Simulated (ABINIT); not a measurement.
```xyz
2
Lattice="0.0000 2.8954 2.8954 2.8954 0.0000 2.8954 2.8954 2.8954 0.0000" Properties=species:S:1:pos:R:3 pbc="T T T"
Cd     0.0289     0.0289     0.0289
S      1.4477     1.4477     1.4477
```

Method: PBE, PAW (JTH v2.0 PBE PAW) (plane waves; ABINIT).

The set-up and first iterations of an ABINIT log for CdS (R3m, 2 atoms in the cell):

```
 Symmetries : space group R3 m (#160); Bravais hR (rhombohedral)

 -outvars: echo values of preprocessed input variables --------
            acell      7.7380215452E+00  7.7380215452E+00  7.7380215452E+00 Bohr
             ecut      2.09838648E+01 Hartree
           enunit           2
              ixc     -101130
         kptrlatt        4    0    0      0    4    0      0    0    4
          kptrlen      3.09520862E+01
            natom           2
            nband           9
            ngfft          32      32      32
          ngfftdg          48      48      48
             nkpt          13
            nstep          80
             nsym           6
           ntypat           2
           occopt           3
        pawecutdg      4.20044789E+01 Hartree
         pawxcdev           0
            rprim      0.0000000000E+00  7.0710678120E-01  7.0710678120E-01
                       7.0710678120E-01  0.0000000000E+00  7.0710678120E-01
   [... lines left out ...]
          spgroup         160
           tolvrs      1.00000000E-11
           tsmear      7.34986508E-04 Hartree
            typat      1  2
           useylm           1
             xred      4.9850000217E-03  4.9850000217E-03  4.9850000217E-03
                       2.5000000109E-01  2.5000000109E-01  2.5000000109E-01
            znucl       48.00000   16.00000

== DATASET  1 ==================================================================

 Real(R)+Recip(G) space primitive vectors, cartesian coordinates (Bohr,Bohr^-1):
 R(1)=  0.0000000  5.4716075  5.4716075  G(1)= -0.0913808  0.0913808  0.0913808
 R(2)=  5.4716075  0.0000000  5.4716075  G(2)=  0.0913808 -0.0913808  0.0913808
 R(3)=  5.4716075  5.4716075  0.0000000  G(3)=  0.0913808  0.0913808 -0.0913808
 Unit cell volume ucvol=  3.2762332E+02 bohr^3
 Angles (23,13,12)=  6.00000000E+01  6.00000000E+01  6.00000000E+01 degrees

 Coarse grid specifications (used for wave-functions):

 getcut: wavevector=  0.0000  0.0000  0.0000  ngfft=  32  32  32
         ecut(hartree)=     20.984   => boxcut(ratio)=   2.00545

 Fine grid specifications (used for densities):

 getcut: wavevector=  0.0000  0.0000  0.0000  ngfft=  48  48  48
         ecut(hartree)=     42.004   => boxcut(ratio)=   2.12617

   5.23237762E+02                                ecore*ucvol(ha*bohr**3)

_setup2: Arith. and geom. avg. npw (full set) are    1505.516    1505.451
--- !BeginCycle
solver: {iscf: 17, nstep: 80, nline: 4, wfoptalg: 10, }
tolerances: {tolvrs: 1.00E-11, }
...

     iter   Etot(hartree)      deltaE(h)  residm     nres2
 ETOT  1  -57.613795019555    -5.761E+01 2.658E-01 1.142E+01
 ETOT  2  -57.920801535946    -3.070E-01 3.108E-02 7.898E+00
 ETOT  3  -57.914400407365     6.401E-03 6.245E-03 1.287E+00
 ETOT  4  -57.917023458599    -2.623E-03 7.961E-04 1.672E+00
 ETOT  5  -57.917447884363    -4.244E-04 4.724E-04 8.285E-02
```

Task: Will this run converge, and how will it end?

Result: The run ended unconverged after 80 iterations. It gives no final result for the task that was set. The log goes on:

```
   [... 71 lines left out ...]
 ETOT 77  -57.921755845989    -4.378E-06 2.735E-05 1.512E-02
 ETOT 78  -57.921760623013    -4.777E-06 2.531E-05 1.850E-02
 ETOT 79  -57.921764359253    -3.736E-06 2.196E-05 2.363E-02
 ETOT 80  -57.921770300864    -5.942E-06 2.208E-05 3.219E-02

 Cartesian components of stress tensor (hartree/bohr^3)
  sigma(1 1)= -1.01954874E-04  sigma(3 2)= -2.77479244E-05
  sigma(2 2)= -1.01954874E-04  sigma(3 1)= -2.77479244E-05
  sigma(3 3)= -1.01954874E-04  sigma(2 1)= -2.77479244E-05
 scprqt:  WARNING -
  nstep=   80 was not enough SCF cycles to converge;
  density residual=  3.219E-02 exceeds tolvrs=  1.000E-11

 ----iterations are completed or convergence reached----

 reduced coordinates (array xred) for    2 atoms
       0.004985000022      0.004985000022      0.004985000022
       0.250000001087      0.250000001087      0.250000001087
 cartesian forces (eV/Angstrom) at end:
    1     -0.15969201952255    -0.15969201952255    -0.15969201952255
    2      0.15969201952255     0.15969201952255     0.15969201952255
 frms,max,avg= 1.5969202E-01 1.5969202E-01  -1.213E-04 -1.213E-04 -1.213E-04 e/A
 length scales=  7.738021545200  7.738021545200  7.738021545200 bohr
              =  4.094784641298  4.094784641298  4.094784641298 angstroms
 Fermi (or HOMO) energy (hartree) =   0.15997   Average Vxc (hartree)=  -0.33393
 Eigenvalues (hartree) for nkpt=  13  k points:
   [... lines left out ...]
 prteigrs : prtvol=0 or 1, do not print more k-points.

   [... lines left out ...]
 Fermi (or HOMO) energy (eV) =   4.35297   Average Vxc (eV)=  -9.08660
   [... lines left out ...]
local_psp           : -4.49973222139680E+01
internal            : -5.78678446187738E+01
'-kT*entropy'       : -7.48384920125565E-16
total_energy        : -5.78678446187738E+01
total_energy_eV     : -1.57466413307229E+03
...

-Cartesian components of stress tensor (GPa)         [Pressure=  2.9996E+00 GPa]
- sigma(1 1)= -2.99961544E+00  sigma(3 2)= -8.16371983E-01
- sigma(2 2)= -2.99961544E+00  sigma(3 1)= -8.16371983E-01
- sigma(3 3)= -2.99961544E+00  sigma(2 1)= -8.16371983E-01

 Calculation completed.
```

The starting cell has typed, rounded lattice constants, without a prior relaxation at this level. Its lattice was rescaled by up to half a per cent. One atom was moved a little off its site on purpose.

The run was DFT, PBE, plane waves, PAW (JTH v2.0 PBE PAW). Main settings of its input:

- pseudos = [Cd.GGA_PBE-JTH.xml, S.GGA_PBE-JTH.xml]
- ecut = 571 eV
- pawecutdg = 1143 eV
- pawxcdev = 0
- occopt = 3
- tsmear = 0.02 eV
- ngkpt = 4 4 4
- nshiftk = 1
- shiftk = 0 0 0
- potentials = JTH v2.0 PBE PAW
- nband = 9
- kptopt = 1
